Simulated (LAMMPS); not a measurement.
Molecular dynamics of a melt made from Ni (fcc), 16384 atoms, at 1900 K and 0 GPa, brought to that temperature within a few picoseconds.

Model: classical MD, pair style adp, file Ni.adp, run in LAMMPS.

```yaml
state_found: liquid
density: 7.8267 ± 0.0005 g/cm³
volume_per_atom: 12.4527 ± 0.0008 Å³/atom
enthalpy_per_atom: -3.6917 ± 0.0001 eV/atom
first peak of g(r): 2.46 Å, height 2.6
coordination_number: 12.7 (counted to 3.38 Å)
most common Ni-Ni-Ni angle: at the 3° bin centred on 55.5°, after smoothing over three bins (mean of all 96°)
self-diffusion coefficient of Ni (not corrected for cell size): (4.37 ± 0.05) × 10^-5 cm²/s
mean frequency of the vibrational (phonon) density of states: 4.9 THz
cost: around 50 core-minutes (rough)
```

Potential: file Ni.adp of the LAMMPS distribution; its header cites Mishin et al, Acta Mater, 53, 4029 (2005).

States go by the mean squared displacement: a species diffuses where it passes 1.5 Å², still rises and gives D over 1e-6 cm²/s; a crystal has left its structure where atoms lie 0.35 Å off their sites on average or a cubic box changes its shape by 3 %, or the axial ratios of another lie 8 % off the starting cell's, which the potential's own relaxation can also do.

Errors of D are the spread over four groups of atoms in one short run; a floor of about 5 %, a picked value, is safer.

Errors shown are sampling errors alone.
